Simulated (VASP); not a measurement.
**BAs: energy against strain**

BAs (zinc blende, F-43m, 13.966 Å³/atom and stress up to 0.01 GPa in the relaxed cell, cube axes along x, y and z) under a strain ε along a cube axis (axis z), the other axes held. PBE in VASP (plane waves, PAW), 600 eV, 12×12×12 Γ-centred mesh, Gaussian smearing 0.05 eV; ions are relaxed, or left where forces stay under 0.02 eV/Å, within the symmetry of each cell.

Here s stands for strain and y for E less E0.

```
strain (%)  E less E0 (meV/atom)
----------  --------------------
-3.00                          ?
-1.50                       2.68
-1.00                       1.19
-0.50                       0.30
0.00                        0.00
0.50                        0.28
1.00                        1.13
1.50                        2.55
```

Question: Fit y against s with a parabola, and predict the withheld value at s = -3.00.

Answer: Least squares gives y = -0.001 - 0.0379·s + 1.1624·s². Residuals (row less fit): 0.009, -0.009, -0.009, 0.001, 0.009, 0.006, -0.008; standard error 0.010 (degrees of freedom: 4). Twice the quadratic coefficient over the volume, 2 × 1.1624 meV × 10⁴ × 0.1602 / 13.966 Å³, is the elastic constant C11 = 267 ± 1 GPa (± standard error of the fit, which holds the terms cut off). At the withheld row, y = -0.001 - 0.0379 × (-3.0) + 1.1624 × (-3.0)² = 10.574 meV/atom. The calculation gives 10.77 meV/atom, 0.196 meV/atom above the prediction (1.8 % of the range of y in the table). The row lies outside the fitted rows, so this is an extrapolation. From the scatter of the fitted rows alone, a prediction at this place has a standard error of 0.039 meV/atom, so the miss is 5.0 times that.

A polynomial of degree 3 through the 12 other runs of the series gives 10.77 there, so most of the miss is curvature that the fit leaves out. Rows are the converged runs of the series near zero and its far end; series whose fitted rows scatter by over a few per cent of the range, as at a crossing or softening among them, aren't shown in this form, nor equations of state whose B0' disagrees with the runs' pressures. Most that stay on the fit to the last digits aren't either.
